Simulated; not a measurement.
Response to strain in CdGa2Se4

Base system: CdGa$_{2}$Se$_{4}$ (space group I-4, No. 82; a = 5.726 Å, c = 10.781 Å). Axes: x, y, z lie along a, b, c of the conventional cell.

Strains are applied to the cell and any free atomic positions relax; under biaxial strain the out-of-plane vector relaxes too.

Calculations: plane-wave PAW DFT at the PBEsol level (unnamed code 420 eV), no spin-orbit coupling.

Notes on the quantities. in-plane stress: mean in-plane stress (compression positive).

| variant | electron mass | width of the top valence band | out-of-plane strain | in-plane stress |
|---|---|---|---|---|
| base | 0.18 mₑ along c, 0.11 mₑ across (at Γ) | 0.88 eV | – | – |
| biaxial strain +0.75 %, plane normal [001], relaxed out of plane | 0.18 mₑ out of plane, 0.11 mₑ in plane (at Γ) | 0.86 eV | -0.86 % | -0.3 GPa |
| biaxial strain +1.50 %, plane normal [001], relaxed out of plane | 0.18 mₑ out of plane, 0.11 mₑ in plane (at Γ) | 0.83 eV | -1.74 % | -0.6 GPa |
| biaxial strain +2.25 %, plane normal [001], relaxed out of plane | 0.19 mₑ out of plane, 0.11 mₑ in plane (at Γ) | 0.81 eV | -2.65 % | -0.9 GPa |
| biaxial strain +3.00 %, plane normal [001], relaxed out of plane | 0.19 mₑ out of plane, 0.11 mₑ in plane (at Γ) | 0.78 eV | -3.57 % | -1.1 GPa |

The levels and masses belong to the bands next to the band gap. Effective masses come from finite differences of ±0.01 Å⁻¹. Whether these cells are dynamically stable was not tested.
